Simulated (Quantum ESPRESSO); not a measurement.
# One base run on Nb₃Sn (Pm-3n, 8 atoms in the cell) and variants with one to three settings moved

```
Nb3Sn
1.0
    5.27300     0.00000     0.00000
    0.00000     5.27300     0.00000
    0.00000     0.00000     5.27300
Sn Nb
2 6
Cartesian
  0.00000   0.00000   0.00000
  2.63650   2.63650   2.63650
  1.31825   0.00000   2.63650
  2.63650   3.95475   0.00000
  3.95475   0.00000   2.63650
  2.63650   1.31825   0.00000
  0.00000   2.63650   3.95475
  0.00000   2.63650   1.31825
```

Base run A: PBE, PseudoDojo standard norm-conserving (PBE) pseudopotentials run with Quantum ESPRESSO, self-consistent single point.

Its settings: ecutwfc = 85 Ry; occupations = smearing; smearing = gauss; degauss = 0.0147 Ry; potentials = {Sn: Sn.upf, Nb: Nb.upf}; K_POINTS = automatic 5 5 5 0 0 0; conv_thr = 1e-10 Ry; mixing_beta = 0.7.

The starting cell comes from a database of published, mostly measured structures (it also holds non-ambient and calculated ones), without a prior relaxation at this level. Spin polarisation is off. In the base run, with a pressure of about 5 GPa the cell is away from its equilibrium volume at this level.

ΔF is the free energy per atom less that of run A. A dash stands where there is no value to compare (another energy zero or no entropy term, no result, no spin, no clean gap, or a mesh too coarse for one). Absolute energies have different zeros for different potentials, functionals, Hubbard and dispersion terms and are not compared across them.

Runs:
- B: degauss: 0.0147 Ry → 0.036749 Ry
- C: conv_thr: 1e-10 Ry → 7.3e-05 Ry
- D: nbnd: default → 54
- E: K_POINTS: automatic 5 5 5 0 0 0 → automatic 3 3 3 0 0 0
- F: smearing: gauss → cold; degauss: 0.0147 Ry → 0.0073499 Ry
- G: degauss: 0.0147 Ry → 0.02205 Ry; K_POINTS: automatic 5 5 5 0 0 0 → automatic 4 4 4 0 0 0
- H: ecutwfc: 85 Ry → 105 Ry; potentials: PseudoDojo stringent norm-conserving (PBE)
- I: conv_thr: 1e-10 Ry → 1e-07 Ry
- J: occupations: smearing → tetrahedra_opt; smearing: gauss → default; degauss: 0.0147 Ry → default

```csv
run,ΔF (meV/atom),pressure (GPa),k-points,valence electrons
A,0.00,4.77,10,106
B,-59.7,5.12,10,106
C,0.01,4.69,10,106
D,0.14,4.77,10,106
E,-22.1,4.56,4,106
F,17.6,4.52,10,106
G,-20.6,4.41,10,106
H,–,4.87,10,122
I,0.00,4.78,10,106
J,20.4,4.62,10,106
```

Run J against A: The free energy rises by 20.4 meV/atom and the pressure goes from 4.77 to 4.62 GPa.

Run G against A: The free energy goes down by 20.6 meV/atom and the pressure goes from 4.77 to 4.41 GPa.

Run E against A: The free energy drops by 22.1 meV/atom and the pressure goes from 4.77 to 4.56 GPa.
